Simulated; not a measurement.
The parent structure is BeTe in the zinc blende structure (space group F-43m, No. 216; a = 5.604 Å). Axes: x, y, z lie along the cube axes.

Level of theory: PBEsol (PAW; 420 eV plane waves; spin-orbit coupling left out).

Before the change:

| Quantity | Value |
|---|---|
| Band gap | 1.84 eV |
| Valence-band top at Γ | 0.00, 0.00, 0.00 eV |

Modification: tensile biaxial strain of 2.50 % in the plane normal to [111], as in epitaxy on a mismatched substrate; the out-of-plane cell vector and the atoms relax.

Task: What happens to the band gap?

Result: The band gap drops by 0.10 eV, from 1.84 eV to 1.74 eV.

Task: Estimate the effect on the valence-band top at Γ.

Result: The valence-band top at Γ (three highest levels, from the VBM) changes from 0.00, 0.00, 0.00 eV to 0.00, -0.24, -0.24 eV.

Task: How does this affect the out-of-plane strain?

Result: The out-of-plane strain amounts to -1.00 %.

With Te present, leaving out spin-orbit coupling can change the band edges. No phonon test of stability was made.
